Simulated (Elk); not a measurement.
# Short convergence ladders for Cu (Fm-3m, 1 atom in the cell)

```
CELL_PARAMETERS angstrom
      0.00000     1.81042     1.81042
      1.81042     0.00000     1.81042
      1.81042     1.81042     0.00000
ATOMIC_POSITIONS crystal
  Cu 0.00000 0.00000 0.00000
```

Base method: PBE, all-electron FP-LAPW, Elk's shipped species files, APW+lo basis with extra local orbitals run with Elk.

Base settings: xctype = 20; rgkmax = 7.5; stype = 3; swidth = 0.00367493 Ha; ngridk = 10 10 10; gmaxvr = 14 1/bohr; nxlo = 2; lorbcnd = true; lmaxi = 2.

**The width of Fermi-Dirac smearing**

In this ladder: ngridk = 16 16 16.

Narrow widths need finer meshes than wide ones, so the last steps can hold mesh noise.

Only quantities that move along the ladder and can be compared are tabulated; pressure and forces are left out, as mesh noise rules them at narrow widths.

```csv
swidth,free energy less the last step's (meV/atom),energy extrapolated to zero width less the last step's (meV/atom)
0.0367493 Ha,-822.26,107.14
0.0183747 Ha,-157.04,34.07
0.0110248 Ha,-46.54,4.55
0.00734986 Ha,-19.10,0.18
0.00367493 Ha,-3.90,-0.06
0.00183747 Ha,0.00,0.00
```

Widest swidth that holds the energy extrapolated to zero width within 0.5 meV/atom of the last step, with all finer ones: 0.00734986 Ha; the step before is off by 4.5 meV/atom.

Widest swidth that holds the free energy within 5 meV/atom: not settled: the last two steps still differ by 3.9 meV/atom, over half the tolerance, so the ladder does not show it.

The extrapolation to zero width removes most of the smearing's effect on the energy.

**The width of Methfessel-Paxton smearing**

In this ladder: stype = 1; ngridk = 16 16 16.

Narrow widths need finer meshes than wide ones, so the last steps can hold mesh noise.

Only quantities that move along the ladder and can be compared are tabulated; pressure and forces are left out, as mesh noise rules them at narrow widths.

| swidth | total energy (no entropy term) less the last step's (meV/atom) |
|---|---|
| 0.0367493 Ha | -116.17 |
| 0.0183747 Ha | 0.02 |
| 0.0110248 Ha | 0.17 |
| 0.00734986 Ha | -0.27 |
| 0.00367493 Ha | -0.05 |
| 0.00183747 Ha | 0.00 |

Widest swidth that holds the total energy (no entropy term) within 0.5 meV/atom of the last step, with all finer ones: 0.0183747 Ha; the step before is off by 120 meV/atom.

On the base run: the starting cell has typed, rounded lattice constants, without a prior relaxation at this level. Its lattice was rescaled by up to half a per cent. Spin polarisation is off. Values depend on the basis (sphere radii, cutoffs, local orbitals), which need not be converged.

Left out of this page: 4 runs of the series outside the window shown, repeating another row's setting, or not comparable.
